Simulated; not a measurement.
```xyz
16
Lattice="3.0930 0.0000 0.0000 -1.5465 2.6787 0.0000 0.0000 0.0000 20.2778" Properties=species:S:1:pos:R:3 pbc="T T T"
Si     0.0000     0.0000     0.0008
C      0.0000     0.0000     1.9064
Si     0.0000     3.5715     2.5327
C      0.0000     3.5715     4.4331
Si     0.0000     1.7858     5.0657
C      0.0000     1.7858     6.9716
Si     0.0000     3.5715     7.6026
C      0.0000     3.5715     9.5079
Si     0.0000     1.7858    10.1396
C      0.0000     1.7858    12.0453
Si     0.0000     3.5715    12.6715
C      0.0000     3.5715    14.5720
Si     0.0000     0.0000    15.2046
C      0.0000     0.0000    17.1105
Si     0.0000     3.5715    17.7415
C      0.0000     3.5715    19.6468
```

The numbers are results of PBE (plane waves to 420 eV, PAW), not measurements. Spin–orbit coupling is left out; PBE gaps are too small against experiment. Its k-point mesh 9×9×2, Fermi–Dirac width 0.01 eV.

Task: Which polytype is this, and how does it compare with the cubic form?

Result: SiC 8H (hchhhchh), stacking ACBCBCAC, hexagonality 75 %, space group P6_3mc (a stacking that need not occur in nature); +1.2 meV/atom against 3C, layer spacing over a = 0.8195 (ideal 0.8165).
